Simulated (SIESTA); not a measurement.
**A self-consistent single point of YHg2 (P6/mmm, 3 atoms in the cell) with SIESTA**

Method of the run: GGA PBEsol, numerical atomic orbitals DZP, PseudoDojo PBEsol standard norm-conserving potentials (rewritten from UPF to PSML) run with SIESTA.

This input was run:

```
# files in the folder: Y.psml Hg.psml (PseudoDojo PBEsol standard)
SystemName  YHg2
SystemLabel YHg2

NumberOfAtoms                3
NumberOfSpecies              2
%block ChemicalSpeciesLabel
  1 39 Y
  2 80 Hg
%endblock ChemicalSpeciesLabel
LatticeConstant              1.0 Ang
%block LatticeVectors
     4.801532000    0.000000000    0.000000000
    -2.400766000    4.158249000    0.000000000
     0.000000000    0.000000000    3.434643000
%endblock LatticeVectors
AtomicCoordinatesFormat      Bohr
%block AtomicCoordinatesAndAtomicSpecies
     0.000000000    0.000000000    0.000000000  1
    -0.000004537    5.238637131    3.245267303  2
     4.536794766    2.619314637    3.245267303  2
%endblock AtomicCoordinatesAndAtomicSpecies

XC.functional                GGA
XC.authors                   PBEsol
PAO.BasisSize                DZP
PAO.EnergyShift              0.01 Ry
MeshCutoff                   300 Ry
%block kgrid.MonkhorstPack
    9   0   0  0.0
    0   9   0  0.0
    0   0  11  0.0
%endblock kgrid.MonkhorstPack
OccupationFunction           FD
ElectronicTemperature        136.0 meV

MaxSCFIterations             150
SCF.Mixer.Method             Broyden
SCF.Mixer.Weight             0.25
SCF.Mixer.History            6
SCF.DM.Tolerance             1.0E-04
Diag.ParallelOverK           true
WriteForces                  true
```

Output (repeated stretches shortened):

```
reinit: Reading from file input.fdf

reinit: System Name: YHg2
reinit: System Label: YHg2

coor:   Atomic-coordinates input format  =     Cartesian coordinates
coor:                                            (in Bohr units)

siesta: Atomic coordinates (Bohr) and species
siesta:      0.00000   0.00000   0.00000  1        1
siesta:     -0.00000   5.23864   3.24527  2        2
siesta:      4.53679   2.61931   3.24527  2        3

siesta: System type = bulk

initatomlists: Number of atoms, orbitals, and projectors:      3    57    68

siesta: ******************** Simulation parameters ****************************
redata: Spin configuration                          = none
redata: Time-Reversal Symmetry                      = T
redata: Number of Atomic Species                    =        2
redata: Mesh Cutoff                                 =   300.0000 Ry
redata: Net charge of the system                    =     0.0000 |e|
redata: Min. number of SCF Iter                     =        0
redata: Max. number of SCF Iter                     =      150
redata: SCF convergence failure will abort job
redata: SCF mix quantity                            = Hamiltonian
redata: Mix DM or H after convergence               =   F
redata: Recompute H after scf cycle                 =   F
redata: Mix DM in first SCF step                    =   T
redata: No kicks to SCF
redata: DM Mixing Weight for Kicks                  =     0.5000
redata: Require Harris convergence for SCF          =   F
redata: Harris energy tolerance for SCF             =     0.000100 eV
redata: Require DM convergence for SCF              =   T
redata: DM tolerance for SCF                        =     0.000100
redata: Require EDM convergence for SCF             =   F
redata: EDM tolerance for SCF                       =     0.001000 eV
redata: Require H convergence for SCF               =   T
redata: Hamiltonian tolerance for SCF               =     0.001000 eV
redata: Require (free) Energy convergence for SCF   =   F
redata: (free) Energy tolerance for SCF             =     0.000100 eV
redata: Using DFT-D3 dispersion                     =   F
redata: Using Saved Data (generic)                  =   F
redata: Method of Calculation                       = Diagonalization
redata: Electronic Temperature                      =  1578.2145 K
redata: Number of TDED substeps                     =        3
redata: Dynamics option                             = Single-point calculation
redata: Save all siesta data in one NC              =   F
redata: ***********************************************************************

%block SCF.Mixers
  Broyden
%endblock SCF.Mixers

%block SCF.Mixer.Broyden
  # Mixing method
  method broyden

  # Mixing options
  weight 0.2500
  weight.linear 0.2500
  weight.prime 0.2500
  history 6
%endblock SCF.Mixer.Broyden

DM_history_depth set to one: no extrapolation allowed by default for geometry relaxation
Size of DM history Fstack: 1
Total number of electrons:    51.000000
Total ionic charge:    51.000000

* ProcessorY, Blocksize:    1  58

* Orbital distribution balance (max,min):    57    57

 Kpoints in:          486 . Kpoints trimmed:          446

siesta: k-grid: Number of k-points = 446
siesta: k-points from Monkhorst-Pack grid
siesta: k-cutoff (effective) =    18.891 Ang
siesta: k-point supercell and displacements
siesta: k-grid:     9     0     0      0.000
siesta: k-grid:     0     9     0      0.000
siesta: k-grid:     0     0    11      0.000

diag: Algorithm                                     = D&C
diag: Parallel over k                               =   F
diag: Use parallel 2D distribution                  =   F
diag: Parallel block-size                           = 58
diag: Parallel distribution                         =     1 x     1
diag: Used triangular part                          = Lower
diag: Absolute tolerance                            =  0.100E-15
diag: Orthogonalization factor                      =  0.100E-05
diag: Memory factor                                 =  1.0000

superc: Internal auxiliary supercell:     5 x     5 x     5  =     125
superc: Number of atoms, orbitals, and projectors:    375   7125   8500

                        Single-point calculation

superc: Internal auxiliary supercell:     5 x     5 x     5  =     125
superc: Number of atoms, orbitals, and projectors:    375   7125   8500

outcell: Unit cell vectors (Ang):
        4.801532    0.000000    0.000000
       -2.400766    4.158249    0.000000
        0.000000    0.000000    3.434643

outcell: Cell vector modules (Ang)   :    4.801532    4.801532    3.434643
outcell: Cell angles (23,13,12) (deg):     90.0000     90.0000    120.0000
outcell: Cell volume (Ang**3)        :     68.5760
new_DM -- step:     1
Initializing Density Matrix...

Attempting to read DM from file... Failed...
DM filled with atomic data:

InitMesh: MESH = 48 x 48 x 36 = 82944
InitMesh: Mesh cutoff (required, used) =   300.000   303.629 Ry

stepf: Fermi-Dirac step function

        iscf     Eharris(eV)        E_KS(eV)     FreeEng(eV)     dDmax    Ef(eV) dHmax(eV)
   scf:    1    -9787.513089   -10035.548089   -10035.770515  3.495333  0.242123 50.075790
   scf:    2   -10182.991126   -10168.193835   -10168.247445  2.796351 -0.503547 10.004665
   scf:    3   -10171.616439   -10170.059162   -10170.129043  0.347994 -0.681328  5.531674
   scf:    4   -10169.835634   -10170.579201   -10170.704013  0.471521 -1.392618  2.261807
   scf:    5   -10171.074191   -10170.875320   -10170.988990  0.109712 -1.273799  0.737770
   scf:    6   -10170.886496   -10170.911813   -10171.015875  0.082653 -1.249891  0.437043
   scf:    7   -10170.918504   -10170.915419   -10171.019289  0.006258 -1.260120  0.413782
   scf:    8   -10170.924035   -10170.920946   -10171.026941  0.018717 -1.287901  0.151074
   scf:    9   -10170.919529   -10170.920689   -10171.028119  0.010988 -1.302826  0.014937
   scf:   10   -10170.920848   -10170.920770   -10171.028128  0.000677 -1.303171  0.003630
   scf:   11   -10170.920817   -10170.920794   -10171.028128  0.000225 -1.303132  0.000650
   scf:   12   -10170.920789   -10170.920792   -10171.028128  0.000036 -1.303255  0.000445

SCF Convergence by DM+H criterion
max |DM_out - DM_in|         :     0.0000359594
max |H_out - H_in|      (eV) :     0.0004446707
SCF cycle converged after 12 iterations

Using DM_out to compute the final energy and forces

siesta: E_KS(eV) =           -10170.9208

siesta: E_KS - E_eggbox =    -10170.9208

siesta: Atomic forces (eV/Ang):
     1    0.000000   -0.000000   -0.000000
     2    0.000061   -0.000036    0.000000
     3   -0.000061    0.000036    0.000000
   Tot    0.000000    0.000000    0.000000
   Max    0.000061
   Res    0.000033    sqrt( Sum f_i^2 / 3N )
   Max    0.000061    constrained

Stress tensor Voigt[x,y,z,yz,xz,xy] (kbar):       39.12       39.14       39.99        0.00       -0.00        0.02
(Free)E + p*V (eV/cell)   -10172.7152
Target enthalpy (eV/cell)   -10171.0281

siesta: Program's energy decomposition (eV):
siesta: Ebs     =     -1705.712601
siesta: Eions   =     13658.965779
siesta: Ena     =      1652.775350
siesta: Ekin    =      2897.583864
siesta: Enl     =       437.923079
siesta: Eso     =         0.000000
siesta: Edftu   =         0.000000
siesta: DEna    =       194.901798
siesta: DUscf   =        13.180080
siesta: DUext   =         0.000000
siesta: Ex      =     -1597.590931
siesta: Ec      =      -110.728252
siesta: Exc     =     -1708.319183
siesta: Eharris =    -10170.920789
siesta: Etot    =    -10170.920792
siesta: FreeEng =    -10171.028128

siesta: Stress tensor (static) (eV/Ang**3):
siesta:     0.024417    0.000013   -0.000000
siesta:     0.000013    0.024432    0.000000
siesta:    -0.000000    0.000000    0.024958

siesta: Cell volume =         68.575964 Ang**3

siesta: Pressure (static):
siesta:                Solid            Molecule  Units
siesta:          -0.00026795         -0.00026794  Ry/Bohr**3
siesta:          -0.02460221         -0.02460125  eV/Ang**3
siesta:         -39.41707851        -39.41554947  kBar
```

The run converged in 12 iterations.

The starting cell comes from a database of computed structures (which also holds hypothetical and non-ambient phases and stackings), without a prior relaxation at this level. Its lattice was rescaled by a random factor within 2.5 % of one. Values carry the incompleteness of an atom-centred basis. With a pressure of about -4 GPa the cell is away from its equilibrium volume at this level.

Cost on one core of a shared machine: roughly 50 s.
